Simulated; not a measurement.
The parent structure is a 12-atom supercell of GeO$_{2}$ in the rutile structure (space group P4_2/mnm, No. 136; a = 4.411 Å, c = 2.870 Å) at its relaxed geometry.

Calculations: Kohn–Sham DFT with the r2SCAN functional, run with PAW and 500 eV plane waves, no spin-orbit coupling.

One neutral defect a cell, atoms relaxed at fixed cell.

One change was made to it. Results:

```json
[
 {"quantity": "largest displacement of a host atom from its site in the perfect cell", "base": "–", "after": "0.07 Å"},
 {"quantity": "pressure", "base": "0.0 GPa", "after": "8.2 GPa"}
]
```

**Question.** Which change produced these results?
A. H interstitial (started 1.60 Å from the nearest host atom)
B. Li interstitial (started 1.67 Å from the nearest host atom), symmetric start
C. Zn on a Ge site
D. Se on a O site

**Answer.** C, Zn on a Ge site. For comparison, the largest displacement of a host atom from its site in the perfect cell in the other runs: Se on a O site gives 0.31 Å; Li interstitial (started 1.67 Å from the nearest host atom), symmetric start gives 0.21 Å; H interstitial (started 1.60 Å from the nearest host atom) gives 0.21 Å.

Other magnetic orders, which the real material may have, were not ruled out. The cell is small, so the values are those of an ordered compound at a high defect concentration; dilute-limit values will differ. A case with no gap was solved on a k-mesh chosen for an insulator, which is coarse for it. Defects with a symmetric start kept the site's symmetry and may sit on a saddle; the others started slightly shaken. Seeded moments were not kept for Se on a O site and Li interstitial (started 1.67 Å from the nearest host atom).
